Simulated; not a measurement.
**A computed series for KZnF3: response to strain**

The parent structure is KZnF₃ in the cubic perovskite structure (space group Pm-3m, No. 221; a = 4.127 Å).

Strains are applied to the cell and any free atomic positions relax.

Method: PBE (PAW, scalar-relativistic without spin-orbit coupling).

| isotropic strain (%) | pressure (GPa) |
|---|---|
| 0 | 0.0 |
| 0.6 | -1.2 |
| 1.2 | -2.3 |
| 1.8 | -3.3 |
| 2.4 | ? |
| 3 | -5.0 |

Task: Fit P = P₀ − Bδ + Cδ² with δ = (1 + ε)³ − 1 to the rows shown and predict the withheld row.

Result: Least squares on the printed values gives P₀ = 0.0 GPa, B = 69.0 GPa, C = 163 GPa (largest residual 0.0 GPa); this predicts -4.2 GPa, and the run gives -4.2 GPa, in agreement.

Whether these cells are dynamically stable was not tested. Many cubic perovskites are stable only at high temperature; tilts and polar distortions were not tested.
